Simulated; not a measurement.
Variants of one calculation on SiNi₂ (Pnma, 12 atoms in the cell)

```
CELL_PARAMETERS angstrom
      4.85678     0.00000     0.00000
      0.00000     3.64335     0.00000
      0.00000     0.00000     6.89984
ATOMIC_POSITIONS crystal
  Si 0.29080 0.25000 0.61334
  Si 0.70920 0.75000 0.38666
  Si 0.20920 0.75000 0.11334
  Si 0.79080 0.25000 0.88666
  Ni 0.45788 0.25000 0.29275
  Ni 0.54212 0.75000 0.70725
  Ni 0.04212 0.75000 0.79275
  Ni 0.95788 0.25000 0.20725
  Ni 0.32885 0.25000 0.93955
  Ni 0.67115 0.75000 0.06045
  Ni 0.17115 0.75000 0.43955
  Ni 0.82885 0.25000 0.56045
```

Base run A: PBE, PAW files, self-consistent single point.

Its settings: kpoints.mp_grid.grid = 5 6 4; hamiltonian.xc = pbe; hamiltonian.pseudopotentials = {kind: paw} (the program's default PAW files); scf.occupations.method = methfessel_paxton; scf.occupations.width = 0.1 eV.

The starting cell comes from a database of computed structures (which also holds hypothetical and non-ambient phases and stackings), without a prior relaxation at this level. Its lattice was rescaled by a random factor within 2.5 % of one. Spin polarisation is off. In the base run, with a pressure of about 20 GPa the cell is away from its equilibrium volume at this level. The program's pressure includes its estimate of the finite-basis (Pulay) stress.

ΔF is the free energy per atom less that of run A. 

Run A gave: pressure (GPa) 19.66; largest force (eV/Å) 0.100; k-points 36; valence electrons 160.

Runs:
- B: 1 x 1 x 2 supercell, mesh divided to match; kpoints.mp_grid.grid: 5 6 4 → 5 6 2
- C: scf.convergence.dr2_threshold: default (1e-07 eV) → 0.001 eV
- D: parallel starting moments (0 0 0 0 0.1 0.1 0.1 0.1 0.1 0.1 0.1 0.1 μB); magnetization.spin_polarized: default → true
- E: scf.occupations.width: 0.1 eV → 0.025 eV
- F: kpoints.mp_grid.grid: 5 6 4 → 4 5 3
- G: scf.occupations.method: methfessel_paxton → cold; scf.occupations.width: 0.1 eV → 0.3 eV
- H: scf.mixing.algorithm: default (the program chose MSR1) → msr1
- I: scf.mixing.algorithm: default (the program chose MSR1) → anderson; scf.mixing.beta: default → 0.5
- J: scf.mixing.preconditioner: default (the program chose Kerker) → kerker

Task: What does run G change against A?

Result: The free energy goes down by 2.2 meV/atom, the pressure stays near 19.63 GPa while the yy stress (positive for compression) goes from 20.96 to 20.53 GPa and the largest force goes from 0.100 to 0.090 eV/Å.

```json
[
 {"run": "A", "ΔF (meV/atom)": "0.00", "pressure (GPa)": "19.66", "largest force (eV/Å)": "0.100", "k-points": "36", "valence electrons": "160"},
 {"run": "B", "ΔF (meV/atom)": "0.00", "pressure (GPa)": "19.66", "largest force (eV/Å)": "0.100", "k-points": "24", "valence electrons": "320"},
 {"run": "C", "ΔF (meV/atom)": "0.01", "pressure (GPa)": "19.68", "largest force (eV/Å)": "0.103", "k-points": "36", "valence electrons": "160"},
 {"run": "D", "ΔF (meV/atom)": "0.00", "pressure (GPa)": "19.66", "largest force (eV/Å)": "0.100", "k-points": "36", "valence electrons": "160"},
 {"run": "E", "ΔF (meV/atom)": "0.53", "pressure (GPa)": "19.67", "largest force (eV/Å)": "0.097", "k-points": "36", "valence electrons": "160"},
 {"run": "F", "ΔF (meV/atom)": "3.7", "pressure (GPa)": "19.76", "largest force (eV/Å)": "0.110", "k-points": "18", "valence electrons": "160"},
 {"run": "G", "ΔF (meV/atom)": "-2.2", "pressure (GPa)": "19.63", "largest force (eV/Å)": "0.090", "k-points": "36", "valence electrons": "160"},
 {"run": "H", "ΔF (meV/atom)": "0.00", "pressure (GPa)": "19.66", "largest force (eV/Å)": "0.100", "k-points": "36", "valence electrons": "160"},
 {"run": "I", "ΔF (meV/atom)": "0.00", "pressure (GPa)": "19.66", "largest force (eV/Å)": "0.100", "k-points": "36", "valence electrons": "160"},
 {"run": "J", "ΔF (meV/atom)": "0.00", "pressure (GPa)": "19.66", "largest force (eV/Å)": "0.100", "k-points": "36", "valence electrons": "160"}
]
```

Keys are those of the program.
